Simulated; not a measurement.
## By hand: formation energy of BeSe (wurtzite, P6₃mc) from the elements

We look at the formation energy of BeSe (wurtzite, P6₃mc) from the elements. Reaction: Se (P3₁21) + Be (hcp) → BeSe (wurtzite). The sign is products less reactants. The value is per atom of the solid.

BeSe (wurtzite, P6₃mc), 4 atoms in the cell; this is a structure built by hand that this text hasn't matched to a measured one. Conventional cell: a = 3.600 Å, b = 3.600 Å, c = 5.944 Å, α = 90.00°, β = 90.00°, γ = 120.00°.

The program with PAW potentials; structures come from PBE+D3(BJ) relaxations, nuclei static, no net charge. The program runs with its PAW set soft_1. Space groups of crystals are read within 0.01 Å.

Total energies of the cells in eV, at zero smearing width. They compare only within one column; the weights balance every element.

```
cell             atoms  weight    PBE+D3(BJ)
---------------  -----  ------  ------------
BeSe (wurtzite)      4    +3/2  -11128.12990
Se (P3₁21)           3      −1  -16408.24948
Be (hcp)             2    −3/2    -186.26283
```

PBE+D3(BJ): 3/2 × (-11128.12990) − (-16408.24948) − 3/2 × (-186.26283) = -4.551 eV; dividing by 6 atoms gives -0.76 eV/atom.

What follows from the PBE+D3(BJ) value: A formula unit of BeSe has 2 atoms, so it forms with -0.7585 × 2 = -1.517 eV, or -146.4 kJ/mol at 96.485 kJ/mol per eV.
